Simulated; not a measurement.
Surface energy of the (10-13) surface of hcp Zr in its 1x1 cell, outermost plane spacing 0.24 Å in the ideal cut, worked from total energies, which count from the potentials' own zero.

Computed with RPBE, at the PBE geometry (plane waves to 420 eV, PAW).

Slab: 16 atoms, 10.5 Å thick at the start; k 12x4x1, smearing 0.1 eV, dipole-corrected; single point; on the structure that PBE left under its start's symmetry; no spin, no spin-orbit, no U.

| quantity | value |
|---|---|
| slab, Zr16 | -67044.2051 eV |
| bulk cell, Zr2, on the slab's in-plane mesh | -8381.3255 eV |
| area of one face | 31.879 Å² |

Question: What surface energy follows, as the mean over the slab's two faces?

Answer: the slab holds N = 8 bulk cells, so E(slab) − N·E(bulk) = 6.399 eV. Divided by 2A = 63.76 Å² this is 100.4 meV/Å², and with 1 eV/Å² = 16.02 J/m², γ = 1.61 J/m².
